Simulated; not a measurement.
Start of a relaxation of cubic SrTiO3 (0 0 1) on silicon (0 0 1) (film strained to the substrate, started from cuts of the bulks and a machine-learned relaxation), prepared with a machine-learned potential:

```xyz
27
Lattice="3.8679 0.0000 -0.0383 0.0000 3.8679 -0.0102 0.3475 -0.0788 28.9247" Properties=species:S:1:pos:R:3 pbc="T T T"
Si     4.0192    -0.1053     2.2829
Si     2.1088    -0.2413     0.9509
Si     2.0165     1.8538     5.0364
Si     3.9534     1.8450     3.6498
Si     3.9588    -0.0727     7.7427
Si     2.0125    -0.0753     6.3994
Si     2.0798     1.8653    10.4850
Si     3.9863     1.8643     9.0995
Si     4.1077    -0.0829    13.1951
Si     2.1384    -0.0657    11.8504
Si     2.2845     1.9974    15.8603
Si     4.1986     1.8559    14.5539
Sr     0.5258     1.5970    19.8384
Ti     2.4636     3.5342    17.8175
O      0.4388     3.5409    18.1239
O      2.3026     1.5724    17.5947
O      2.4184     3.5109    19.9307
Sr     0.5538     1.5915    23.8760
Ti     2.4644     3.5217    21.8414
O      0.5308     3.5180    22.0156
O      2.4686     1.5859    21.9777
O      2.4875     3.5277    24.0016
Sr     0.5755     1.6111    27.8859
Ti     2.5028     3.5353    25.9008
O      0.5695     3.5364    26.0515
O      2.5044     1.6022    26.0374
O      2.5004     3.5523    28.1385
```

The numbers are results of PBE (plane waves to 420 eV, PAW), not measurements. No spin–orbit coupling; the runs are not spin-polarised. Its k-point mesh 6×6×1, Fermi–Dirac width 0.05 eV.

Held fixed: cell quantities a, b, gamma; free forces relaxed under 0.04 eV/Å.

### Question
What does it relax into, and how much energy is released?

### Answer
The energy falls by 0.482 eV, and the end has space group P1.

```xyz
27
Lattice="3.8679 0.0000 -0.0346 0.0003 3.8678 0.0258 0.3706 0.1892 28.4922" Properties=species:S:1:pos:R:3 pbc="T T T"
Si     4.0624     0.0292     2.1187
Si     2.1176    -0.6456     0.9213
Si     2.1524     1.9131     4.8985
Si     4.0740     1.9515     3.5127
Si     4.1100    -0.0336     7.6003
Si     2.1638    -0.0296     6.2520
Si     2.2000     1.8865    10.3630
Si     4.1216     1.8915     8.9795
Si     4.1589    -0.1131    13.0665
Si     2.2128    -0.0565    11.7161
Si     2.2268     2.3369    15.6841
Si     4.1514     1.8036    14.4585
Sr     0.5065     1.9080    19.6430
Ti     2.4883     3.9083    17.6452
O      0.4140     3.8671    17.7704
O      2.2757     1.9120    17.4326
O      2.3769     3.7605    19.6375
Sr     0.5054     1.8248    23.5815
Ti     2.4276     3.7840    21.6025
O      0.4851     3.7760    21.6846
O      2.4201     1.8405    21.6183
O      2.4360     3.7626    23.6673
Sr     0.5375     1.7247    27.5051
Ti     2.4547     3.7276    25.5691
O      0.5215     3.7309    25.7243
O      2.4550     1.8114    25.6595
O      2.4739     3.8064    27.7525
```
